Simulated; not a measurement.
For CsCl-type SrO (model structure), PBEsol (plane waves, PAW) gives:

- equilibrium lattice constant a: 3.080 Å
- enthalpy of formation: -2.437 eV/atom

Question: What does HSE06 (PAW) give for the same quantities?

Answer: 
- lattice constant a: 3.100 Å (goes up by 0.6 %)
- formation enthalpy: -2.352 eV/atom (moves by +0.085 eV/atom)

Changes are worked out from the printed values.

Unless a cell is named, each level is at its own relaxed cell (PBEsol 14.60, HSE06 14.90 Å³/atom).

Caveats: hybrids on metals are sensitive to the k mesh and can open a false gap (HSE06). The program's density-functional and Hartree–Fock values are scalar-relativistic unless marked +SOC, with PAW data made under PBE.

A model structure was made by putting elements into a prototype or built by hand; it is no filed structure, need not be a known phase, and can be a saddle point held by its symmetry.
